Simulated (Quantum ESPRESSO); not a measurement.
# Variants of one calculation on Y (P6_3/mmc, 2 atoms in the cell)

```
CELL_PARAMETERS angstrom
      3.66443     0.00000     0.00000
     -1.83221     3.17348     0.00000
      0.00000     0.00000     5.91444
ATOMIC_POSITIONS crystal
  Y  0.33333 0.66667 0.25000
  Y  0.66667 0.33333 0.75000
```
Moments meant for the start (each program seeds them in its own way; μB, in the order of the atoms Y Y): 1.0 1.0.

Base run A: PBEsol, PSlibrary ultrasoft (PBE) pseudopotentials (Quantum ESPRESSO 7.5), self-consistent single point.

Its settings: ecutwfc = 45 Ry; ecutrho = 315 Ry; occupations = smearing; smearing = gauss; degauss = 0.0073499 Ry; nspin = 2; input_dft = pbesol; potentials = {Y: Y.pbe-spn-rrkjus_psl.1.0.0.UPF}; K_POINTS = automatic 8 8 5 0 0 0; conv_thr = 1e-10 Ry; mixing_beta = 0.2.

The starting cell comes from a database of computed structures (which also holds hypothetical and non-ambient phases and stackings), without a prior relaxation at this level. Its lattice was rescaled by a random factor within 2.5 % of one. The run ended ferromagnetic, though real yttrium metal has no magnetic order: the moment may be an artefact of the smearing and k-mesh, and no non-magnetic start was compared. In the base run, with a pressure of about -3 GPa the cell is away from its equilibrium volume at this level.

ΔF is the free energy per atom less that of run A. A dash stands where there is no value to compare (another energy zero or no entropy term, no result, no spin, no clean gap, or a mesh too coarse for one). Absolute energies have different zeros for different potentials, functionals, Hubbard and dispersion terms and are not compared across them.

Run A gave: pressure (GPa) -3.41; size of the net moment (μB/atom) 0.40; k-points 30.

Runs:
- B: degauss: 0.0073499 Ry → 0.02205 Ry
- C: nosym: default → true
- D: nbnd: default → 75
- E: input_dft: pbesol → revpbe; vdw_corr: default → grimme-d3; dftd3_version: default → 4; dftd3_threebody: default → false [revPBE-D3(BJ)]
- F: ecutrho: 315 Ry → 720 Ry
- G: input_dft: pbesol → wc [Wu-Cohen GGA]
- H: smearing: gauss → mp; degauss: 0.0073499 Ry → 0.02205 Ry
- I: tqr: default → true

Question: What does run H change against A?

Answer: The free energy goes up by 1.5 meV/atom, the pressure hardly changes (-3.41 to -3.47 GPa) and the size of the net moment goes from 0.40 to 0.00 μB/atom.

Question: What does run I change against A?

Answer: The free energy hardly moves (within 1 meV/atom), the pressure goes from -3.41 to -3.14 GPa and the size of the net moment stays at 0.40 μB/atom. The setting tqr only treats the augmentation charges in real space, so the shift in pressure is a numerical error of the stress, not a physical change.

```
run  ΔF (meV/atom)  pressure (GPa)  size of the net moment (μB/atom)  k-points
---  -------------  --------------  --------------------------------  --------
A             0.00           -3.41                              0.40        30
B            -43.4           -3.33                              0.00        30
C             0.00           -3.41                              0.40       162
D             0.00           -3.41                              0.40        30
E                –           -3.32                              0.52        30
F            -0.01           -3.41                              0.40        30
G                –           -3.46                              0.41        30
H             1.54           -3.47                              0.00        30
I            -0.01           -3.14                              0.40        30
```
